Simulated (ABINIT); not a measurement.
A self-consistent single point of Pt (Fm-3m, 1 atom in the cell) with ABINIT.

Method of the run: PBEsol, norm-conserving pseudopotentials (PseudoDojo nc-sr-04 PBEsol standard) (plane waves; ABINIT).

```xyz
1
Lattice="0.0000 1.9541 1.9541 1.9541 0.0000 1.9541 1.9541 1.9541 0.0000" Properties=species:S:1:pos:R:3 pbc="T T T"
Pt     0.0000     0.0000     0.0000
```

Reference input (self-consistent single point, DFT, PBEsol, plane waves, norm-conserving pseudopotentials (PseudoDojo nc-sr-04 PBEsol standard)): pseudos = [Pt.upf]; ecut = 42 Ha; occopt = 7; tsmear = 0.1 eV; ngkpt = 8 8 8; nshiftk = 1; shiftk = 0 0 0; potentials = PseudoDojo nc-sr-04 PBEsol standard; nband = 14; kptopt = 1; nstep = 100; tolvrs = 1e-12. This run's input differs from it in these lines:

```diff
@@ -18,3 +18,3 @@
 tsmear 0.1 eV
-nband 14
+nband 9
 kptopt 1
```

Output (repeated stretches shortened):

```
--- !BeginCycle
solver: {iscf: 7, nstep: 100, nline: 4, wfoptalg: 0, }
tolerances: {tolvrs: 1.00E-12, }
...

     iter   Etot(hartree)      deltaE(h)  residm     vres2
 ETOT  1  -130.33935974725    -1.303E+02 2.076E-01 1.192E+02
 ETOT  2  -130.51150019527    -1.721E-01 6.915E-02 7.637E+01
 ETOT  3  -130.53339966995    -2.190E-02 6.456E-03 1.233E+00
 ETOT  4  -130.53560604011    -2.206E-03 3.448E-03 1.710E-01
 ETOT  5  -130.53625509583    -6.491E-04 9.076E-03 3.871E-04
   [... 91 lines left out ...]
 ETOT 97  -130.53708718099    -4.143E-08 1.520E-07 4.537E-06
 ETOT 98  -130.53708721798    -3.699E-08 3.075E-07 7.514E-06
 ETOT 99  -130.53708725474    -3.676E-08 1.353E-07 4.997E-06
 ETOT  100  -130.53708728757    -3.283E-08 2.732E-07 7.724E-06

 Cartesian components of stress tensor (hartree/bohr^3)
  sigma(1 1)= -3.65750110E-04  sigma(3 2)=  0.00000000E+00
  sigma(2 2)= -3.65750110E-04  sigma(3 1)=  0.00000000E+00
  sigma(3 3)= -3.65750110E-04  sigma(2 1)=  0.00000000E+00
 scprqt:  WARNING -
  nstep=  100 was not enough SCF cycles to converge;
  potential residual=  7.724E-06 exceeds tolvrs=  1.000E-12

 ----iterations are completed or convergence reached----

 reduced coordinates (array xred) for    1 atoms
       0.000000000000      0.000000000000      0.000000000000
 cartesian forces (eV/Angstrom) at end:
   [... lines left out ...]
 Fermi (or HOMO) energy (hartree) =   0.64788   Average Vxc (hartree)=  -0.54495
 Fermi (or HOMO) energy (eV) =  17.62965   Average Vxc (eV)= -14.82891
   [... lines left out ...]
  14.87765
 prteigrs : prtvol=0 or 1, do not print more k-points.

--- !EnergyTerms
kinetic             :  3.73300146646121E+01
hartree             :  1.88330078959523E+01
xc                  : -2.36559569032981E+01
Ewald energy        : -1.00568320523851E+02
psp_core            :  4.74347155488938E+00
local_psp           : -7.51482603142836E+01
non_local_psp       :  7.92895633841328E+00
internal            : -1.30537087287565E+02
'-kT*entropy'       : -9.23879219625786E-16
total_energy        : -1.30537087287565E+02
total_energy_eV     : -3.55209479014826E+03
band_energy         : -9.27533650566588E+00
...

-Cartesian components of stress tensor (GPa)         [Pressure=  1.0761E+01 GPa]
- sigma(1 1)= -1.07607379E+01  sigma(3 2)=  0.00000000E+00
- sigma(2 2)= -1.07607379E+01  sigma(3 1)=  0.00000000E+00
- sigma(3 3)= -1.07607379E+01  sigma(2 1)=  0.00000000E+00

 Calculation completed.
```

The run ended unconverged after 100 iterations. Nine bands just hold the 18 valence electrons, so every band is full at every k-point, which is wrong for a metal. The energy, Fermi level and pressure above are therefore artefacts of the missing bands. With 14 bands the run converges in 8 iterations, at a pressure of 1.03 GPa. 

The starting cell has typed, rounded lattice constants, without a prior relaxation at this level. Its lattice was rescaled by up to half a per cent.

Cost on one core of a shared machine: roughly 50 s.
